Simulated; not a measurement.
Antifluorite Li2Te was calculated with B3LYP (VWN-RPA form) (plane waves, PAW).

Numerical settings: plane-wave cutoff 460 eV, 8×8×8 k mesh, Fermi–Dirac smearing 0.01 eV, scalar-relativistic PAW data made under PBE.

Response to compression and expansion:

| V (Å³/atom) | P (GPa) | direct gap at Γ (eV) | smallest gap on the k mesh (eV) |
|---|---|---|---|
| 22.414 | 1.29 | 4.667 | 3.802 |
| 22.886 | 0.68 | 4.576 | 3.825 |
| 23.388 | 0.09 | 4.482 | 3.847 |
| 24.060 | -0.60 | 4.363 | 3.873 |
| 24.646 | -1.13 | 4.265 | 3.893 |

The fundamental gap (3.85 eV at the equilibrium volume, on the SCF mesh) lies elsewhere than Γ–Γ.

Spin–orbit coupling is not included; with these elements it can move the gap by several tenths of an eV or more.
